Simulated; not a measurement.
Here is the system:

```
PbS
1.0
    0.00000     3.01071     3.01071
    3.01071     0.00000     3.01071
    3.01071     3.01071     0.00000
S Pb
1 1
Direct
  0.00000   0.00000   0.00000
  0.50000   0.50000   0.50000
```

No spin polarisation.

Level of theory: r2SCAN (PAW, without spin-orbit coupling). Settings: 10×10×10 k-points, 0.05 eV Fermi–Dirac smearing.

**Question.** Predict the band gap, electron mass and gap character.

**Answer.** Band gap: 0.77 eV
Electron mass: 0.20 mₑ along k, 0.17 mₑ across (at L)
Gap character: direct at L

Spin-orbit coupling, missing from the scalar runs, can matter with Pb. The cells carry an imposed strain or load. Masses are band curvatures over ±0.01 Å⁻¹ around the edge. Along k means along the line from Γ to the band edge. No phonon test of stability was made. The cell was made from PbS in the rock salt structure (space group Fm-3m, No. 225) by this change: isotropic strain +0.79 %.
